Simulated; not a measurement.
The starting structures come from a database of crystals and need not be the phases stable at ambient conditions.

 Where the default PAW files enter, the runs use the earlier of the program's two default sets.

By LDA and PBEsol, the system below comes out a metal.

```
Sb
1.0
    3.16464     0.00000     0.00000
    0.00000     4.34376     0.00000
    0.12765     0.00000     4.40589
Sb
2
Cartesian
  0.23466   1.08594   3.36407
  3.05764   3.25782   1.04182
```

Space group of this cell: P2_1/m. The cell is taken as given; by PBEsol its mean pressure is -2.7 GPa.

The current runs along the normal of the first two printed vectors. All runs by the program, plane waves and PAW, without spin-orbit coupling; the base is PBEsol.

```tsv
run	mean pressure (GPa)	G/A, both spins (10¹⁵ S/m²)
base	-2.7	0.92
all lengths scaled by 0.98	0.7	0.94
all lengths scaled by 1.02	-5.2	___
lda in place of pbesol	-3.8	0.92
lengths across the current scaled by 0.98, ions clamped	-0.6	0.94
lengths across the current scaled by 1.02, ions clamped	-4.4	0.90
lengths along the current scaled by 0.97, ions clamped	-1.1	0.92
lengths along the current scaled by 1.03, ions clamped	-4.1	0.92
```

Problem. Some entries are withheld; supply them.

Solution. 
- all lengths scaled by 1.02, G/A, both spins (10¹⁵ S/m²): 0.89
